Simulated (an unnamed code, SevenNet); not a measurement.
**MgSe (P6₃mc, No. 186, 4 atoms in the cell; start mp-1018040; a measured phase of this formula has another space group): properties by level of theory**

```json
[
 {"level (code)": "SevenNet-0", "lattice parameter a (Å)": "4.248", "c axis length (Å)": "?"},
 {"level (code)": "PBEsol (unnamed code)", "lattice parameter a (Å)": "?", "c axis length (Å)": "6.785"},
 {"level (code)": "r²SCAN-D4 (unnamed code)", "lattice parameter a (Å)": "4.208", "c axis length (Å)": "6.792"},
 {"level (code)": "r²SCAN+rVV10 (unnamed code)", "lattice parameter a (Å)": "4.209", "c axis length (Å)": "6.791"}
]
```

What belongs in the gaps?


- SevenNet-0, c axis length (Å): 6.916
- PBEsol (unnamed code), lattice parameter a (Å): 4.219

Caveats: the relaxation could not lower the start's symmetry, so the cell can be a saddle point above a distorted one (SevenNet-0, r²SCAN-D4). The unnamed code's density-functional and Hartree–Fock values are scalar-relativistic unless marked +SOC, with PAW data made under PBE.

A start named mp-… is a Materials Project structure, which need not be a measured phase.
